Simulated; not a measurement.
Consider this model of molten Ge19Se38Ti. The frame is taken from the liquid, at a set temperature of 1300 K (mean kinetic temperature of the stretch 1281 K), run with the CHGNet potential and a short-range wall. The volume is set by the preparation, not predicted. It is a model cell: composition and starting density were chosen by hand, and all elements were melted together. Levels lie close to the Fermi energy in this frame, and no moments were tried. The stretch lasted under a few ps.

```
TiGe19Se38
1.0
   11.99891     0.00000     0.00000
    0.00000    11.99891     0.00000
    0.00000     0.00000    11.99891
Ge Se Ti
19 38 1
Direct
  0.45077   0.39862   0.83686
  0.59085   0.11943   0.80437
  0.84162   0.59483   0.62519
  0.31573   0.81740   0.03543
  0.80994   0.43471   0.30517
  0.69135   0.83816   0.24161
  0.83152   0.73465   0.41859
  0.21421   0.54058   0.01360
  0.02650   0.96212   0.11307
  0.18274   0.15382   0.76801
  0.77543   0.07352   0.24581
  0.18842   0.83583   0.31818
  0.98965   0.64580   0.09081
  0.46480   0.59221   0.55458
  0.62970   0.60347   0.32280
  0.85276   0.23581   0.67896
  0.15798   0.22371   0.53229
  0.76780   0.98674   0.59165
  0.60694   0.69908   0.00811
  0.92955   0.54992   0.43185
  0.49881   0.89946   0.98335
  0.31642   0.67488   0.86785
  0.22054   0.22424   0.06973
  0.25559   0.41041   0.87387
  0.01773   0.46122   0.03205
  0.05894   0.21228   0.35253
  0.33752   0.31298   0.45037
  0.22620   0.04760   0.58714
  0.96444   0.70239   0.88071
  0.71128   0.94041   0.77513
  0.59858   0.50465   0.98582
  0.82984   0.27779   0.46617
  0.91446   0.19886   0.15681
  0.19488   0.50710   0.21751
  0.93375   0.88612   0.32017
  0.58315   0.64878   0.70266
  0.29887   0.44597   0.58351
  0.77976   0.52086   0.10338
  0.57715   0.45120   0.45243
  0.80106   0.80111   0.04843
  0.87762   0.43635   0.77763
  0.38540   0.31393   0.13061
  0.53124   0.94347   0.17608
  0.42078   0.10113   0.72438
  0.21513   0.99607   0.19668
  0.93773   0.91896   0.55954
  0.28194   0.65220   0.36531
  0.72669   0.19961   0.06609
  0.96426   0.11483   0.76958
  0.60622   0.33117   0.71356
  0.00938   0.68568   0.68401
  0.34025   0.75111   0.52209
  0.66149   0.85811   0.49160
  0.08237   0.85959   0.92315
  0.36553   0.17627   0.30442
  0.51301   0.67962   0.17466
  0.05781   0.32546   0.67224
  0.19697   0.30417   0.27384
```

The numbers are results of PBE-D3(BJ), scalar-relativistic without spin-orbit coupling, PAW (unnamed code default set, large-core Se) (plane waves to 420 eV), not measurements. Sampling: one k-point at (1/4, 1/4, 1/4); Fermi-Dirac width 0.1 eV; no spin polarisation. One k-point is coarse where levels lie close to the Fermi energy, as here: forces can move by some tenths of an eV/Å on a denser mesh.

Task: What static pressure (without the ions' kinetic part) does the frame have on this sampling and cutoff?

Result: 0.31 GPa

Task: Which atoms bear the largest forces, and how large is the r.m.s. force component?

Result: Ti58 (4.00 eV/Å along [0.82, 0.30, -0.49]), Se37 (3.05 eV/Å along [0.00, 0.74, 0.68]), Se26 (2.83 eV/Å along [-0.77, -0.48, 0.42]), Ge16 (2.67 eV/Å along [-0.44, 0.75, -0.49]), Se49 (2.57 eV/Å along [0.25, -0.81, 0.53]), Se46 (2.26 eV/Å along [0.88, -0.46, -0.15]), Se56 (2.25 eV/Å along [-0.54, -0.20, 0.82]), Ge19 (2.12 eV/Å along [0.57, 0.62, -0.53]). The r.m.s. component is 0.82 eV/Å.
